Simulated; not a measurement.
```xyz
2
Lattice="2.4932 0.0000 0.0000 -1.2466 2.1592 0.0000 0.0000 0.0000 4.0372" Properties=species:S:1:pos:R:3 pbc="T T T"
Co     0.0000     0.0000     0.0000
Co     0.0000     2.8789     2.0186
```
Starting moments (μB, in the order of the record's atoms Co Co): 1.7 1.7.

The numbers are results of PBE (plane waves to 420 eV, PAW), not measurements. Scalar-relativistic, without spin–orbit coupling. Its k-point mesh 27×27×24, Fermi–Dirac width 0.1 eV.

**Question.** Which polytype is this, and how does it compare with the cubic form?

**Answer.** Co 2H (hh), stacking AC, hexagonality 100 %, space group P6_3/mmc (started ferromagnetic); -15 meV/atom against 3C, layer spacing over a = 0.8097 (ideal 0.8165).
